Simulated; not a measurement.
Consider MgO in the rock salt structure (space group Fm-3m, No. 225; a = 4.2544 Å). Axes: x, y, z lie along the cube axes.

Levels (PAW, earlier PAW set): PBE (420 eV, without spin-orbit coupling); HSE06+SOC (420 eV, spin-orbit coupling included).

Its gap is 4.46 eV with PBE and 6.16 eV with HSE06+SOC.

Perturbation: tensile biaxial strain of 1.16 % in the plane normal to [110], as in epitaxy on a mismatched substrate; the out-of-plane cell vector and the atoms relax.

With PBE the gap becomes 4.23 eV.

Q: If the HSE06+SOC correction stayed the same, what would the HSE06+SOC gap be, and what does the HSE06+SOC run give?

A: A rigid correction of +1.70 eV gives 5.93 eV. The HSE06+SOC run gives 5.92 eV, so the two effects roughly add.

A biaxial case was relaxed in a doubled cell and then solved in the primitive one. Single points use the geometry relaxed with PBE. The spin-orbit shifts are approximate. Whether these cells are dynamically stable was not tested.
